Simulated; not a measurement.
Consider TiC in the rock salt structure (space group Fm-3m, No. 225; a = 4.3327 Å; relaxed with 0.1 eV smearing). Axes: x, y, z lie along the cube axes.

Level of theory: PBE/PAW, no spin-orbit coupling, earlier PAW set.

A first run, uniaxial strain ε_zz = −2.15 %, gives secant values C11 ≈ 570 GPa and C12 ≈ 130 GPa from its stress. A second run applies biaxial strain −1.24 %, plane normal [001], relaxed out of plane.

Problem. What does linear elasticity predict for −ε⊥/ε∥ in the second run, and what does the run give?

Solution. Linear elasticity: 2 C12/C11 = 0.46. The run gives 0.49; any difference comes from nonlinear terms at these strains and numerical noise.

Whether these cells are dynamically stable was not tested. The final runs are not spin-polarised.
